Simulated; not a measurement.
Base system: BeTe in the zinc blende structure (space group F-43m, No. 216; a = 5.657 Å). Axes: x, y, z lie along the cube axes.

All numbers come from an electronic-structure code, r2SCAN, PAW, cutoff 500 eV, no spin-orbit coupling.

A first run, uniaxial strain ε_yy = −2.21 %, gives secant values C11 ≈ 100 GPa and C12 ≈ 42 GPa from its stress. A second run applies biaxial strain −1.99 %, plane normal [001], relaxed out of plane.

**Question.** What does linear elasticity predict for −ε⊥/ε∥ in the second run, and what does the run give?

**Answer.** Linear elasticity: 2 C12/C11 ≈ 0.8 (one figure, since C11 is rounded). The run gives 0.74; any difference comes from nonlinear terms at these strains and numerical noise.

No phonon test of stability was made.
